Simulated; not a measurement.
CsCl-type TlI (high-temperature phase)

Level of theory: PBEsol-D3(BJ) (PAW).

Numerical settings: plane-wave cutoff 520 eV, 8×8×8 k mesh, Fermi–Dirac smearing 0.01 eV, scalar-relativistic PAW data made under PBE.

Cell: relaxed at this level.

For CsCl-type TlI (high-temperature phase), the volume per atom is 33.17 Å³/atom. The bulk modulus comes out as 28.1 GPa. The band gap is 1.05 eV and the smallest direct gap on the k points sampled comes out as 1.60 eV. The Γ–Γ gap is 6.75 eV and the lattice parameter a is 4.048 Å. The pressure derivative B′ of the bulk modulus is 5.2.

Note: the volume lies 10 % below that of the published cell.

Spin–orbit coupling is not included; with these elements it can move the gap by several tenths of an eV or more.

Static lattice: no zero-point or thermal effects.

Cost on a shared machine: about 23 core-seconds (a rough figure).
